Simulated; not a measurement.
Start of a relaxation of (CaSe)2/(PbSe)10 rock salt (110) superlattice on PbSe:

```yaml
crystal:
  lattice:
    - [4.39734, 0.00000, 0.00000]
    - [0.00000, 6.21457, 0.00000]
    - [0.00000, 0.00000, 26.08309]
  atoms:
    - { symbol: Ca, position: [0.00000, 0.00000, 0.00000] }
    - { symbol: Se, position: [0.00000, 0.50000, 0.00000] }
    - { symbol: Ca, position: [0.50000, 0.50000, 0.07853] }
    - { symbol: Se, position: [0.50000, 0.00000, 0.07853] }
    - { symbol: Pb, position: [0.00000, 0.00000, 0.15994] }
    - { symbol: Se, position: [0.00000, 0.50000, 0.15994] }
    - { symbol: Pb, position: [0.50000, 0.50000, 0.24423] }
    - { symbol: Se, position: [0.50000, 0.00000, 0.24423] }
    - { symbol: Pb, position: [0.00000, 0.00000, 0.32853] }
    - { symbol: Se, position: [0.00000, 0.50000, 0.32853] }
    - { symbol: Pb, position: [0.50000, 0.50000, 0.41282] }
    - { symbol: Se, position: [0.50000, 0.00000, 0.41282] }
    - { symbol: Pb, position: [0.00000, 0.00000, 0.49712] }
    - { symbol: Se, position: [0.00000, 0.50000, 0.49712] }
    - { symbol: Pb, position: [0.50000, 0.50000, 0.58141] }
    - { symbol: Se, position: [0.50000, 0.00000, 0.58141] }
    - { symbol: Pb, position: [0.00000, 0.00000, 0.66571] }
    - { symbol: Se, position: [0.00000, 0.50000, 0.66571] }
    - { symbol: Pb, position: [0.50000, 0.50000, 0.75000] }
    - { symbol: Se, position: [0.50000, 0.00000, 0.75000] }
    - { symbol: Pb, position: [0.00000, 0.00000, 0.83429] }
    - { symbol: Se, position: [0.00000, 0.50000, 0.83429] }
    - { symbol: Pb, position: [0.50000, 0.50000, 0.91859] }
    - { symbol: Se, position: [0.50000, 0.00000, 0.91859] }
```

Method: PBE (plane waves to 420 eV, PAW). Spin–orbit coupling is left out. Its k-point mesh 7×5×2, Fermi–Dirac width 0.01 eV.

Held fixed: cell quantities a, b, angles; free forces relaxed under 0.02 eV/Å.

Q: What does it relax into, and how much energy is released?

A: The energy falls by 0.044 eV, and the end has space group Pmmn, which the start had and the run cannot lower.

```yaml
crystal:
  lattice:
    - [4.39734, 0.00000, 0.00000]
    - [0.00000, 6.21457, 0.00000]
    - [0.00000, 0.00000, 26.14440]
  atoms:
    - { symbol: Ca, position: [0.00000, 0.00000, 0.99889] }
    - { symbol: Se, position: [0.00000, 0.50000, 0.00183] }
    - { symbol: Ca, position: [0.50000, 0.50000, 0.07964] }
    - { symbol: Se, position: [0.50000, 0.00000, 0.07669] }
    - { symbol: Pb, position: [0.00000, 0.00000, 0.16089] }
    - { symbol: Se, position: [0.00000, 0.50000, 0.15834] }
    - { symbol: Pb, position: [0.50000, 0.50000, 0.24466] }
    - { symbol: Se, position: [0.50000, 0.00000, 0.24532] }
    - { symbol: Pb, position: [0.00000, 0.00000, 0.32908] }
    - { symbol: Se, position: [0.00000, 0.50000, 0.32852] }
    - { symbol: Pb, position: [0.50000, 0.50000, 0.41301] }
    - { symbol: Se, position: [0.50000, 0.00000, 0.41333] }
    - { symbol: Pb, position: [0.00000, 0.00000, 0.49727] }
    - { symbol: Se, position: [0.00000, 0.50000, 0.49701] }
    - { symbol: Pb, position: [0.50000, 0.50000, 0.58126] }
    - { symbol: Se, position: [0.50000, 0.00000, 0.58151] }
    - { symbol: Pb, position: [0.00000, 0.00000, 0.66551] }
    - { symbol: Se, position: [0.00000, 0.50000, 0.66519] }
    - { symbol: Pb, position: [0.50000, 0.50000, 0.74945] }
    - { symbol: Se, position: [0.50000, 0.00000, 0.75000] }
    - { symbol: Pb, position: [0.00000, 0.00000, 0.83387] }
    - { symbol: Se, position: [0.00000, 0.50000, 0.83320] }
    - { symbol: Pb, position: [0.50000, 0.50000, 0.91763] }
    - { symbol: Se, position: [0.50000, 0.00000, 0.92019] }
```
